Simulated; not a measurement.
Start of a relaxation of hcp Y (0 0 1) on tetragonal HfO2 (1 0 1) (film strained to the substrate, started from cuts of the bulks and a machine-learned relaxation; slabs Hf10O18 and Y8, which can lie off the formulas), prepared with a machine-learned potential:

```yaml
crystal:
  lattice:
    - [6.37980, 0.00000, -0.03092]
    - [0.00000, 3.60437, 0.00140]
    - [-0.12373, 1.51193, 25.80087]
  atoms:
    - { symbol: Hf, position: [0.38831, 0.44747, 0.06284] }
    - { symbol: Hf, position: [0.88347, 0.94972, 0.06475] }
    - { symbol: O, position: [0.22251, 0.95534, 0.05043] }
    - { symbol: O, position: [0.96646, 0.43872, 0.09347] }
    - { symbol: Hf, position: [0.05526, 0.40541, 0.17842] }
    - { symbol: Hf, position: [0.55531, 0.90625, 0.17801] }
    - { symbol: O, position: [0.90769, 0.91301, 0.16317] }
    - { symbol: O, position: [0.58207, 0.94255, 0.09791] }
    - { symbol: O, position: [0.66686, 0.39545, 0.20452] }
    - { symbol: O, position: [0.33972, 0.42972, 0.14308] }
    - { symbol: Hf, position: [0.73754, 0.35240, 0.29304] }
    - { symbol: Hf, position: [0.24130, 0.84342, 0.29307] }
    - { symbol: O, position: [0.59941, 0.86289, 0.27517] }
    - { symbol: O, position: [0.26587, 0.90561, 0.21382] }
    - { symbol: O, position: [0.36140, 0.33583, 0.31774] }
    - { symbol: O, position: [0.02550, 0.39839, 0.25812] }
    - { symbol: Hf, position: [0.42352, 0.27746, 0.40862] }
    - { symbol: Hf, position: [0.92952, 0.77717, 0.40744] }
    - { symbol: O, position: [0.29208, 0.79560, 0.38863] }
    - { symbol: O, position: [0.95283, 0.87748, 0.32890] }
    - { symbol: O, position: [0.05898, 0.27552, 0.42971] }
    - { symbol: O, position: [0.70718, 0.37620, 0.37239] }
    - { symbol: Hf, position: [0.10345, 0.22797, 0.52199] }
    - { symbol: Hf, position: [0.62701, 0.72295, 0.52292] }
    - { symbol: O, position: [0.98726, 0.74240, 0.49901] }
    - { symbol: O, position: [0.64790, 0.85980, 0.44378] }
    - { symbol: O, position: [0.76218, 0.22658, 0.54586] }
    - { symbol: O, position: [0.39936, 0.33021, 0.48890] }
    - { symbol: Y, position: [0.92792, 0.51192, 0.62748] }
    - { symbol: Y, position: [0.43101, 0.05583, 0.62399] }
    - { symbol: Y, position: [0.64188, 0.39649, 0.73754] }
    - { symbol: Y, position: [0.14464, 0.89309, 0.73698] }
    - { symbol: Y, position: [0.98645, 0.35119, 0.84871] }
    - { symbol: Y, position: [0.48805, 0.84767, 0.84886] }
    - { symbol: Y, position: [0.67974, 0.35630, 0.96053] }
    - { symbol: Y, position: [0.18271, 0.87036, 0.95968] }
```

Method: PBE (plane waves to 420 eV, PAW). Spin–orbit coupling is left out; the runs are not spin-polarised. Its k-point mesh 5×9×1, Fermi–Dirac width 0.05 eV.

Held fixed: cell quantities a, b, gamma; free forces relaxed under 0.04 eV/Å.

Q: What does it relax into, and how much energy is released?

A: The energy falls by 1.784 eV, and the end has space group P1.

```yaml
crystal:
  lattice:
    - [6.37823, 0.00032, -0.14470]
    - [0.00024, 3.60431, 0.01910]
    - [-0.58132, 1.63839, 26.30798]
  atoms:
    - { symbol: Hf, position: [0.40158, 0.42909, 0.05927] }
    - { symbol: Hf, position: [0.87831, 0.92819, 0.06063] }
    - { symbol: O, position: [0.21820, 0.93448, 0.04824] }
    - { symbol: O, position: [0.94930, 0.41045, 0.09655] }
    - { symbol: Hf, position: [0.06796, 0.37161, 0.17511] }
    - { symbol: Hf, position: [0.56022, 0.87211, 0.17408] }
    - { symbol: O, position: [0.90074, 0.87370, 0.17083] }
    - { symbol: O, position: [0.58720, 0.91048, 0.09626] }
    - { symbol: O, position: [0.64724, 0.35406, 0.21058] }
    - { symbol: O, position: [0.35024, 0.38886, 0.14007] }
    - { symbol: Hf, position: [0.75676, 0.31495, 0.28962] }
    - { symbol: Hf, position: [0.24908, 0.81538, 0.28856] }
    - { symbol: O, position: [0.58951, 0.81763, 0.28419] }
    - { symbol: O, position: [0.27411, 0.85368, 0.21126] }
    - { symbol: O, position: [0.33685, 0.29689, 0.32606] }
    - { symbol: O, position: [0.04185, 0.33160, 0.25593] }
    - { symbol: Hf, position: [0.44645, 0.25769, 0.40527] }
    - { symbol: Hf, position: [0.93441, 0.75892, 0.40264] }
    - { symbol: O, position: [0.27581, 0.75998, 0.40062] }
    - { symbol: O, position: [0.96146, 0.79709, 0.32559] }
    - { symbol: O, position: [0.01608, 0.23966, 0.44163] }
    - { symbol: O, position: [0.72908, 0.27499, 0.37028] }
    - { symbol: Hf, position: [0.13117, 0.20063, 0.51981] }
    - { symbol: Hf, position: [0.60927, 0.70050, 0.51931] }
    - { symbol: O, position: [0.95731, 0.69772, 0.52575] }
    - { symbol: O, position: [0.65096, 0.73981, 0.44123] }
    - { symbol: O, position: [0.69201, 0.17925, 0.56324] }
    - { symbol: O, position: [0.41761, 0.21747, 0.48663] }
    - { symbol: Y, position: [0.95552, 0.65156, 0.61794] }
    - { symbol: Y, position: [0.44648, 0.14783, 0.62543] }
    - { symbol: Y, position: [0.64048, 0.59400, 0.73224] }
    - { symbol: Y, position: [0.13875, 0.09281, 0.73434] }
    - { symbol: Y, position: [0.99399, 0.53901, 0.84139] }
    - { symbol: Y, position: [0.49091, 0.04009, 0.83915] }
    - { symbol: Y, position: [0.68479, 0.48268, 0.95176] }
    - { symbol: Y, position: [0.19066, 0.97953, 0.95801] }
```
